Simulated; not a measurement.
Worked example: self-consistent single point of TaCu₃Se₃S (R3m, 8 atoms in the cell) in the unnamed code.

Method: PBEsol, default PAW files made with PBE (plane waves; the unnamed code).

The change in words: lattice scaled by 0.98; basis.ecutwfc: 420 eV → 1010 eV. Reference geometry:
```yaml
crystal:
  lattice:
    - [3.97379, 2.29427, 3.29581]
    - [-3.97379, 2.29427, 3.29581]
    - [0.00000, -4.58854, 3.29581]
  atoms:
    - { symbol: Ta, position: [0.00459, 0.00459, 0.00459] }
    - { symbol: Cu, position: [0.49765, 0.00630, 0.00630] }
    - { symbol: Cu, position: [0.00630, 0.49765, 0.00630] }
    - { symbol: Cu, position: [0.00630, 0.00630, 0.49765] }
    - { symbol: Se, position: [0.75035, 0.75035, 0.25581] }
    - { symbol: Se, position: [0.25581, 0.75035, 0.75035] }
    - { symbol: Se, position: [0.75035, 0.25581, 0.75035] }
    - { symbol: S, position: [0.23372, 0.23372, 0.23372] }
```

Reference input (self-consistent single point, DFT, PBEsol, plane waves, default PAW files made with PBE): basis.ecutwfc = 420 eV; kpoints.mp_grid.grid = 3 3 3; hamiltonian.xc = pbesol; hamiltonian.pseudopotentials = {kind: paw} (the program's default PAW files); scf.occupations.method = fixed. This run's input differs from it in these lines:

Unnamed-code input:
```diff
@@ -2,16 +2,16 @@
   lattice:
-    - [3.97379300, 2.29427000, 3.29581300]
-    - [-3.97379300, 2.29427000, 3.29581300]
-    - [0.00000000, -4.58854100, 3.29581300]
+    - [3.89431700, 2.24838500, 3.22989700]
+    - [-3.89431700, 2.24838500, 3.22989700]
+    - [0.00000000, -4.49677000, 3.22989700]
   atoms:
-    - { symbol: Ta, position_ang: [0.00000000, -0.00000100, 9.93279268] }
-    - { symbol: Cu, position_ang: [1.95254306, 1.12730103, 1.68165563] }
-    - { symbol: Cu, position_ang: [-1.95254306, 1.12730103, 1.68165563] }
-    - { symbol: Cu, position_ang: [-0.00000000, -2.25460257, 1.68165563] }
-    - { symbol: Se, position_ang: [0.00000000, 2.26919337, 5.78909553] }
-    - { symbol: Se, position_ang: [-1.96517972, -1.13459756, 5.78909553] }
-    - { symbol: Se, position_ang: [1.96517972, -1.13459756, 5.78909553] }
-    - { symbol: S, position_ang: [-0.00000000, -0.00000023, 2.31089224] }
+    - { symbol: Ta, position_ang: [0.00000000, 0.00000000, 9.73413761] }
+    - { symbol: Cu, position_ang: [1.91349213, 1.10475521, 1.64802265] }
+    - { symbol: Cu, position_ang: [-1.91349213, 1.10475521, 1.64802265] }
+    - { symbol: Cu, position_ang: [0.00000000, -2.20951042, 1.64802265] }
+    - { symbol: Se, position_ang: [0.00000000, 2.22381015, 5.67331408] }
+    - { symbol: Se, position_ang: [-1.92587606, -1.11190508, 5.67331408] }
+    - { symbol: Se, position_ang: [1.92587606, -1.11190508, 5.67331408] }
+    - { symbol: S, position_ang: [0.00000000, -0.00000000, 2.26467458] }
 basis:
-  ecutwfc: 420.0
+  ecutwfc: 1010.0
 kpoints:
```

Output, abridged:

```
SCF iter   1: F=—  HF=-46734.411962 eV  |F-HF|=—  |Δ(HF+E_count)|=         —  Δρ=1.10e-2  dr2=1.68e-1  ethr=1.77e-3  ⟨swp⟩=5.0  Hψ=1442  notcnv=0  defer=63
all-band conjugate gradients solve this SCF's bands
preconditioner: auto → Resta (q_TF=auto, 2.589 Å⁻¹)
SCF iter   2: F=—  HF=-46734.415415 eV  |F-HF|=—  |Δ(HF+E_count)|=   3.45e-3  Δρ=1.15e-2  dr2=1.53e-1  ethr=1.36e-4  ⟨swp⟩=2.0  Hψ=897  notcnv=0  defer=58
   [... lines left out ...]
SCF iter   5: F=—  HF=-46734.381830 eV  |F-HF|=—  |Δ(HF+E_count)|=   7.38e-5  Δρ=1.54e-4  dr2=4.28e-5  ethr=4.36e-7  ⟨swp⟩=2.0  Hψ=611  notcnv=0  defer=65
SCF iter   6: F=—  HF=-46734.381835 eV  |F-HF|=—  |Δ(HF+E_count)|=   5.40e-6  Δρ=4.79e-5  dr2=7.08e-6  ethr=3.45e-8  ⟨swp⟩=2.0  Hψ=705  notcnv=0  defer=38
SCF iter   7: F=—  HF=-46734.381839 eV  |F-HF|=—  |Δ(HF+E_count)|=   3.58e-6  Δρ=3.09e-5  dr2=1.83e-6  ethr=5.71e-9  ⟨swp⟩=2.0  Hψ=706  notcnv=0  defer=38
SCF iter   8: F=-46734.381840 eV  HF=-46734.381840 eV  |F-HF|=1.50e-9  |Δ(HF+E_count)|=   6.70e-7  Δρ=5.02e-6  dr2=7.89e-8  ethr=8.06e-11  ⟨swp⟩=9.5  Hψ=2309  notcnv=0
SCF 1 converged in 8 iterations: F = -46734.381840 eV  dr2 = 7.89e-8
Free energy (F): -46734.381840 eV
Internal energy: -46734.381840 eV  (E = F + TS)
E sigma→0 (E₀):  -46734.381840 eV
Fermi energy:    8.447596 eV
--- Forces (eV/Å), atoms counted from 1 ---
  atom   1  Ta    -0.00000000    -0.00000000    -1.58856349
  atom   2  Cu     0.09592119     0.05538013     0.01793150
  atom   3  Cu    -0.09592119     0.05538013     0.01793150
  atom   4  Cu    -0.00000000    -0.11076025     0.01793150
  atom   5  Se    -0.00000000    -0.48036211    -0.04192699
  atom   6  Se     0.41600579     0.24018106    -0.04192699
  atom   7  Se    -0.41600579     0.24018106    -0.04192699
  atom   8  S      0.00000000     0.00000000     1.66048840
--- Stress (GPa, compression-positive) ---
        2.001505       0.000000       0.000000
        0.000000       2.001505       0.000000
        0.000000       0.000000       4.384535
  P = ⅓ Tr σ = 2.7958 GPa (27.958 kbar)
  The stress holds the Pulay correction. Without it, at fixed plane waves, as pw.x and ABINIT print it: P = 2.7948 GPa
```

The run converged in 8 iterations. Against the reference run the free energy drops by 1.8 meV/atom, the pressure goes from -2.51 to 2.80 GPa, the largest force goes from 1.250 to 1.660 eV/Å and the gap on the mesh goes from 1.962 to 2.038 eV.

The starting cell comes from a database of computed structures (which also holds hypothetical and non-ambient phases and stackings), without a prior relaxation at this level. Its lattice was rescaled by up to half a per cent. One atom was moved a little off its site on purpose. For this run, on top of that: lattice scaled by 0.98. Spin-orbit coupling is off. Forces in this geometry exceed 1 eV/Å. The unnamed code's pressure includes its estimate of the finite-basis (Pulay) stress.
